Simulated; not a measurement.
**Short convergence ladders for the (110) slab of CsSnI3 (cut from a parent of space group no. 221; 10 atoms in the cell)**

```yaml
crystal:
  lattice:
    - [6.23866, 0.00000, 0.00000]
    - [0.00000, 8.82280, 0.00000]
    - [0.00000, 0.00000, 20.61709]
  atoms:
    - { symbol: Cs, position: [0.00000, 0.64965, 0.44651] }
    - { symbol: Sn, position: [0.50000, 0.14965, 0.44651] }
    - { symbol: I, position: [0.50000, 0.89965, 0.33952] }
    - { symbol: I, position: [0.50000, 0.39965, 0.33952] }
    - { symbol: I, position: [0.00000, 0.14965, 0.44651] }
    - { symbol: Cs, position: [0.00000, 0.14965, 0.66048] }
    - { symbol: Sn, position: [0.50000, 0.64965, 0.66048] }
    - { symbol: I, position: [0.50000, 0.39965, 0.55349] }
    - { symbol: I, position: [0.50000, 0.89965, 0.55349] }
    - { symbol: I, position: [0.00000, 0.64965, 0.66048] }
```

Base method: PBE (plane waves, PAW).

Base settings: basis.ecutwfc = 420 eV; kpoints.mp_grid.grid = 2 2 1; hamiltonian.xc = pbe; hamiltonian.pseudopotentials = {kind: paw} (the program's default PAW files); scf.occupations.method = fermi_dirac; scf.occupations.width = 0.05 eV.

The count of work is k-points × plane waves × bands × iterations; it is no time. Core times come from one kind of shared machine, to one figure; runs under 30 s give none.

**The vacuum**

The mesh stays at the base's, so the ladder's end is converged at best in this setting alone.

Only quantities that move along the ladder and can be compared are tabulated; the gap is left out on so coarse a mesh.

| vacuum between outermost atoms (Å) | free energy less the last step's (meV/atom) | largest difference of a force vector from the last step's (eV/Å) | count of work / last |
|---|---|---|---|
| 3.0 | -115.22 | 1.199 | 0.17 |
| 4.0 | -81.38 | 0.691 | 0.19 |
| 5.0 | -58.57 | 0.462 | 0.24 |
| 6.0 | -44.21 | 0.338 | 0.26 |
| 7.0 | -34.74 | 0.260 | 0.28 |
| 8.0 | -28.12 | 0.207 | 0.30 |
| 10.0 | -19.55 | 0.140 | 0.34 |
| 12.0 | -14.24 | 0.100 | 0.47 |
| 14.0 | -10.63 | 0.074 | 0.51 |
| 17.0 | -6.97 | 0.048 | 0.64 |
| 20.0 | -4.49 | 0.030 | 0.73 |
| 25.0 | -1.76 | 0.012 | 0.86 |
| 30.0 | 0.00 | 0.000 | 1.0 |

State of the free energy at the end of the ladder: still drifting one way, by 4.5 meV/atom over the last two steps, so the last step is no safe reference.

Smallest vacuum between outermost atoms (Å) that holds the forces within 0.02 eV/Å: not settled: the last two steps still differ by 0.012 eV/Å, over half the tolerance, so the ladder does not show it.

**The k-point mesh**

Only quantities that move along the ladder and can be compared are tabulated.

| kpoints.mp_grid.grid | free energy less the last step's (meV/atom) | largest difference of a force vector from the last step's (eV/Å) | count of work / last | core time / last (rough) |
|---|---|---|---|---|
| 1 1 1 | -202.01 | 0.251 | 0.042 | – |
| 2 1 1 | 96.81 | 0.214 | 0.10 | – |
| 2 2 1 | 50.79 | 0.191 | 0.18 | – |
| 3 2 1 | -9.46 | 0.065 | 0.17 | 0.2 |
| 4 3 1 | 3.31 | 0.032 | 0.28 | 0.2 |
| 5 4 1 | -1.00 | 0.015 | 0.38 | 0.6 |
| 6 4 1 | 0.36 | 0.007 | 0.50 | 0.4 |
| 6 5 1 | 0.35 | 0.007 | 0.50 | 0.7 |
| 7 5 1 | -0.13 | 0.004 | 0.50 | 0.5 |
| 9 6 1 | -0.02 | 0.001 | 0.83 | 1 |
| 10 7 1 | 0.00 | 0.000 | 1.0 | 1 |

Coarsest kpoints.mp_grid.grid that holds the free energy within 0.5 meV/atom of the last step, with all finer ones: 6 4 1, at about 0.4 of the last step's time; the step before is off by 1.00 meV/atom.

Coarsest kpoints.mp_grid.grid that holds the forces within 0.01 eV/Å of the last step, with all finer ones: 6 4 1, at about 0.4 of the last step's time; the step before is off by 0.015 eV/Å.

**The plane-wave cutoff**

The mesh stays at the base's, so the ladder's end is converged at best in this setting alone.

Only quantities that move along the ladder and can be compared are tabulated; the gap is left out on so coarse a mesh.

```csv
basis.ecutwfc,free energy less the last step's (meV/atom),largest difference of a force vector from the last step's (eV/Å)
210 eV,4183.51,0.157
250 eV,695.82,0.031
295 eV,70.91,0.002
355 eV,2.43,0.001
420 eV,0.81,0.000
505 eV,0.14,0.000
630 eV,0.05,0.000
840 eV,0.00,0.000
```

Coarsest basis.ecutwfc that holds the forces within 0.02 eV/Å of the last step, with all finer ones: 295 eV; the step before is off by 0.031 eV/Å.

Coarsest basis.ecutwfc that holds the free energy within 1 meV/atom of the last step, with all finer ones: 420 eV; the step before is off by 2.4 meV/atom.

On the base run: the starting cell has typed, rounded lattice constants, without a prior relaxation at this level. The slab is cut from that crystal, and its faces are unrelaxed. Its lattice was rescaled by up to half a per cent. Spin polarisation is off, though cut faces can carry moments; a gap of a slab can lie between surface states. The two faces of this cut differ, and no dipole correction was used. In the base run, forces exceed 1 eV/Å.

Keys are those of the program.
